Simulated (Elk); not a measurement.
Short convergence ladders for Zr (P-3m1, 2 atoms in the cell)

```yaml
crystal:
  lattice:
    - [1.62308, -2.81125, 0.00000]
    - [1.62308, 2.81125, 0.00000]
    - [0.00000, 0.00000, 5.17575]
  atoms:
    - { symbol: Zr, position: [0.33333, 0.66667, 0.25966] }
    - { symbol: Zr, position: [0.66667, 0.33333, 0.75000] }
```

Base method: PBE, all-electron FP-LAPW, Elk's shipped species files, APW+lo basis with extra local orbitals (Elk).

Base settings: xctype = 20; rgkmax = 8; stype = 3; swidth = 0.00367493 Ha; ngridk = 5 5 3; tforce = true; gmaxvr = 18 1/bohr; lmaxapw = 10; lmaxo = 8; nxlo = 2.

Core times come from one kind of shared machine, to one figure; runs under 30 s give none.

**The k-point mesh**

The second cell is the first with its lattice scaled by 0.98.

Only quantities that move along the ladder and can be compared are tabulated.

| ngridk | free energy less the last step's (meV/atom) | energy of the compressed cell less the first (meV/atom) |
|---|---|---|
| 2 2 1 | -414.73 | -4.67 |
| 3 3 2 | -46.45 | 10.83 |
| 4 4 3 | 30.16 | 26.80 |
| 5 5 3 | -1.42 | 22.93 |
| 6 6 4 | 0.83 | 18.72 |
| 14 14 8 | 0.00 | 20.77 |

Coarsest ngridk that holds the energy of the compressed cell less the first within 1 meV/atom: not settled: the last two steps still differ by 2.1 meV/atom, over half the tolerance, so the ladder does not show it.

Coarsest ngridk that holds the free energy within 2 meV/atom of the last step, with all finer ones: 5 5 3; the step before is off by 30 meV/atom.

**The k-point mesh at a smearing width of 0.05 eV**

In this ladder: swidth = 0.00183747 Ha.

The second cell is the first with its lattice scaled by 0.98.

Only quantities that move along the ladder and can be compared are tabulated.

| ngridk | free energy less the last step's (meV/atom) | energy of the compressed cell less the first (meV/atom) | core time / last (rough) |
|---|---|---|---|
| 4 4 3 | 34.62 | 27.39 | – |
| 6 6 4 | 3.98 | 18.36 | – |
| 9 9 5 | -2.27 | 20.46 | 0.09 |
| 13 13 7 | 0.48 | 20.50 | 0.2 |
| 15 15 9 | -0.42 | 20.57 | 0.3 |
| 23 23 13 | 0.00 | 20.41 | 1 |

Coarsest ngridk that holds the free energy within 1 meV/atom of the last step, with all finer ones: 13 13 7, at about 0.2 of the last step's time; the step before is off by 2.3 meV/atom.

Coarsest ngridk that holds the energy of the compressed cell less the first within 1 meV/atom of the last step, with all finer ones: 9 9 5, at about 0.09 of the last step's time; the step before is off by 2.0 meV/atom.

The energy difference between the two cells stays within 1 meV/atom of the last step's from 9 9 5 on, the total only from 13 13 7 on: much of the error is common to both cells and cancels.

**The width of Gaussian smearing**

In this ladder: stype = 0; ngridk = 8 8 5.

Narrow widths need finer meshes than wide ones, so the last steps can hold mesh noise.

Only quantities that move along the ladder and can be compared are tabulated; pressure and forces are left out, as mesh noise rules them at narrow widths.

| swidth | total energy (no entropy term) less the last step's (meV/atom) |
|---|---|
| 0.0367493 Ha | 370.33 |
| 0.0183747 Ha | 80.27 |
| 0.0110248 Ha | 21.49 |
| 0.00367493 Ha | 0.00 |

Widest swidth that holds the total energy (no entropy term) within 5 meV/atom: not settled: the last two steps still differ by 21 meV/atom, over half the tolerance, so the ladder does not show it.

On the base run: the starting cell has typed, rounded lattice constants, without a prior relaxation at this level. Its lattice was rescaled by up to half a per cent. One atom was moved a little off its site on purpose. Values depend on the basis (sphere radii, cutoffs, local orbitals), which need not be converged. Without a gap this mesh is coarse (it stands for a supercell whose shortest vector is 16 Å).

Left out of this page: 2 runs of the series outside the window shown, repeating another row's setting, or not comparable.
